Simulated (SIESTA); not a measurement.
Input and output of a self-consistent single point for CuSn3 (P6_3/mmc, 8 atoms in the cell) (SIESTA).

Computed with GGA PBEsol, numerical atomic orbitals DZP, PseudoDojo PBEsol standard norm-conserving potentials (rewritten from UPF to PSML) in SIESTA.

The change in words: lattice scaled by 0.98. Reference geometry:
```yaml
crystal:
  lattice:
    - [6.62288, 0.00000, 0.00000]
    - [-3.31144, 5.73558, 0.00000]
    - [0.00000, 0.00000, 5.00481]
  atoms:
    - { symbol: Cu, position: [0.66667, 0.33333, 0.25000] }
    - { symbol: Cu, position: [0.33333, 0.66667, 0.75000] }
    - { symbol: Sn, position: [0.34469, 0.17234, 0.75000] }
    - { symbol: Sn, position: [0.65531, 0.82766, 0.25000] }
    - { symbol: Sn, position: [0.17234, 0.34469, 0.25000] }
    - { symbol: Sn, position: [0.82766, 0.65531, 0.75000] }
    - { symbol: Sn, position: [0.82766, 0.17234, 0.75000] }
    - { symbol: Sn, position: [0.17234, 0.82766, 0.25000] }
```

Reference input (self-consistent single point, DFT, GGA PBEsol, numerical atomic orbitals DZP, PseudoDojo PBEsol standard norm-conserving potentials (rewritten from UPF to PSML)): XC.functional = GGA; XC.authors = PBEsol; potentials = PseudoDojo PBEsol standard; PAO.BasisSize = DZP; PAO.EnergyShift = 0.01 Ry; MeshCutoff = 350 Ry; kgrid.MonkhorstPack = 3 3 4; OccupationFunction = MP; OccupationMPOrder = 0; ElectronicTemperature = 0.1 eV; MaxSCFIterations = 150; SCF.Mixer.Method = Pulay. This run's input differs from it in these lines:

```diff
@@ -12,5 +12,5 @@
 %block LatticeVectors
-     6.622880000    0.000000000    0.000000000
-    -3.311440000    5.735582000    0.000000000
-     0.000000000    0.000000000    5.004810000
+     6.490422000    0.000000000    0.000000000
+    -3.245211000    5.620870000    0.000000000
+     0.000000000    0.000000000    4.904714000
 %endblock LatticeVectors
@@ -18,10 +18,10 @@
 %block AtomicCoordinatesAndAtomicSpecies
-     6.257720936    3.612889436    2.364430051  1
-    -0.000006258    7.225789710    7.093290154  1
-     3.235457509    1.867992157    7.093290154  2
-     3.022257170    8.970686988    2.364430051  2
-    -0.000000000    3.735984315    2.364430051  2
-     6.257714678    7.102694831    7.093290154  2
-     9.279971848    1.867992157    7.093290154  2
-    -3.022257170    8.970686988    2.364430051  2
+     6.132566139    3.540631420    2.317141545  1
+    -0.000006133    7.081273462    6.951424635  1
+     3.170748163    1.830632197    6.951424635  2
+     2.961811844    8.791272685    2.317141545  2
+     0.000000000    3.661264394    2.317141545  2
+     6.132560007    6.960640488    6.951424635  2
+     9.094371850    1.830632197    6.951424635  2
+    -2.961811844    8.791272685    2.317141545  2
 %endblock AtomicCoordinatesAndAtomicSpecies
```

Log, with long lists cut:

```
        iscf     Eharris(eV)        E_KS(eV)     FreeEng(eV)     dDmax    Ef(eV) dHmax(eV)
   scf:    1   -20396.608213   -22241.373274   -22241.482534  1.453766  0.839794150.523498
   scf:    2   -22981.114962   -23127.336357   -23127.381654  0.910003 -2.764099 19.530756
   scf:    3   -23141.593352   -23134.907287   -23134.956906  0.120516 -2.752128 14.003713
   scf:    4   -23143.453272   -23143.224059   -23143.243502  0.303272 -2.708875  2.416074
   scf:    5   -23140.776479   -23142.769153   -23142.799530  0.133140 -2.903867  4.701586
   [... 8 lines left out ...]
   scf:   14   -23143.642095   -23143.642094   -23143.659484  0.000007 -2.861444  0.004622
   scf:   15   -23143.642078   -23143.642087   -23143.659484  0.000092 -2.861537  0.003234
   scf:   16   -23143.642094   -23143.642091   -23143.659484  0.000039 -2.861498  0.000061
   scf:   17   -23143.642090   -23143.642091   -23143.659484  0.000001 -2.861499  0.000001
SCF Convergence by DM+H criterion
max |DM_out - DM_in|         :     0.0000006810
max |H_out - H_in|      (eV) :     0.0000011822
SCF cycle converged after 17 iterations

Using DM_out to compute the final energy and forces

siesta: E_KS(eV) =           -23143.6421

siesta: E_KS - E_eggbox =    -23143.6421

siesta: Atomic forces (eV/Ang):
     1   -0.000046    0.000025   -0.000000
     2    0.000046   -0.000025   -0.000000
     3    0.235518    0.135977    0.000000
     4   -0.235518   -0.135977    0.000000
     5    0.000001    0.271954   -0.000000
     6   -0.000001   -0.271954    0.000000
     7   -0.235535    0.135986    0.000000
     8    0.235535   -0.135987   -0.000000
   Tot    0.000000   -0.000000    0.000000
   Max    0.271954
   Res    0.135980    sqrt( Sum f_i^2 / 3N )
   Max    0.271954    constrained

   [... lines left out ...]
siesta: FreeEng =    -23143.659484
   [... lines left out ...]
siesta:     0.001705    0.000174   -0.000000
siesta:     0.000174    0.001905    0.000000
siesta:    -0.000000    0.000000   -0.049758

siesta: Cell volume =        178.932885 Ang**3

siesta: Pressure (static):
siesta:                Solid            Molecule  Units
siesta:           0.00016754          0.00022746  Ry/Bohr**3
siesta:           0.01538268          0.02088459  eV/Ang**3
siesta:          24.64577764         33.46080560  kBar
```

The run converged in 17 iterations. Against the reference run the free energy goes up by 2.1 meV/atom (too small to be resolved here: the 3 × 3 × 4 k-mesh is coarse for a metal, and the real-space grid changes from 72 × 72 × 60 to 64 × 64 × 60 points with the cell), the pressure goes from -1.45 to 2.46 GPa and the largest force goes from 0.251 to 0.272 eV/Å.

The starting cell comes from a database of computed structures (which also holds hypothetical and non-ambient phases and stackings), without a prior relaxation at this level. For this run, on top of that: lattice scaled by 0.98. Spin polarisation is off. Values carry the incompleteness of an atom-centred basis.

Cost on one core of a shared machine: roughly 90 s.
